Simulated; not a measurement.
The parent structure is LiH in the rock salt structure (space group Fm-3m, No. 225; a = 4.007 Å). Axes: x, y, z lie along the cube axes.

The values are results of PBE/PAW, spin-orbit coupling left out, earlier PAW set, not measurements.

A first run, uniaxial strain ε_yy = −0.84 %, gives secant values C11 ≈ 86 GPa and C12 ≈ 13 GPa from its stress. A second run applies biaxial strain +1.80 %, plane normal [001], relaxed out of plane.

Task: What does linear elasticity predict for −ε⊥/ε∥ in the second run, and what does the run give?

Result: Linear elasticity: 2 C12/C11 = 0.30. The run gives 0.32; any difference comes from nonlinear terms at these strains and numerical noise.

Whether these cells are dynamically stable was not tested.
